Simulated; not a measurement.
Start from HgSe in the zinc blende structure (space group F-43m, No. 216; a = 6.063 Å). Axes: x, y, z lie along the cube axes.

The values are results of LDA (PAW; 420 eV plane waves; no SOC), not measurements.

Base values:

The volume per atom comes out as 27.86 Å³ and the pressure comes out as 0.0 GPa.

Now apply this change: biaxial strain +0.83 %, plane normal [111], relaxed out of plane (Cartesian); in-plane vectors clamped, the third vector and the atoms free.

Problem. What happens to the energy relative to the base, valley order, volume per atom and pressure?

Solution. The energy increases by 1.1 meV/atom; the valley order (the lowest conduction-band minima on the path, energy above the VBM, named in the base's zone) comes out as Γ 0.02 eV; L along [111] 0.81 eV; L along [1-1-1] 0.98 eV; the volume per atom goes up by 0.246 Å³ (27.86 Å³ → 28.10 Å³); the pressure (mean of the normal stresses, compression positive) goes from zero to -0.5 GPa.

With Hg present, leaving out spin-orbit coupling can change the band edges. Whether these cells are dynamically stable was not tested. The final runs are not spin-polarised. At this level the base has no gap: its valence and conduction bands touch at Γ. In the strained cell these bands split by about 0.05 eV at Γ. The valence-band maximum moves slightly off Γ, which leaves an indirect gap of 0.02 eV, below the smearing width of 0.05 eV.
